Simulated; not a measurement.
Results of PBEsol (PAW) for Hf₃N₄ (I-43d, No. 220).

Settings: plane-wave cutoff 520 eV, 8×8×8 k mesh, scalar-relativistic PAW data made under PBE.

Cell (relaxed at this level):

Hf$_{3}$N$_{4}$ is modelled in the cubic space group I-43d (No. 220), Pearson symbol cI28. Cell: a = b = c = 6.6514 Å, α = β = γ = 90.00°. Hf on 12a is coordinated by 4 N at 2.207 Å and 4 N at 2.404 Å. N on 16c is coordinated by 3 Hf at 2.207 Å and 3 Hf at 2.404 Å. (Neighbours: up to the widest gap in distance over summed covalent radii, below 1.35, at either atom; cation-cation and far metal-metal contacts left out.)
(The calculation used a cell of 14 atoms; values per cell refer to that cell.)

Problem. Give the computed Voigt–Reuss–Hill bulk modulus, polycrystal shear modulus (Hill average), Young modulus and Poisson ratio.

Solution. 
- Voigt–Reuss–Hill bulk modulus = 252 GPa
- polycrystal shear modulus (Hill average) = 148 GPa
- Young modulus = 371 GPa
- Poisson ratio = 0.255

Note: the relaxation could not lower the start's symmetry, so the cell can be a saddle point above a distorted one.

Elastic constants are with the ions relaxed.

Spin–orbit coupling is not included.

The computed numbers hold no vibrational or temperature effects.

Computing time: roughly 70 core-minutes.
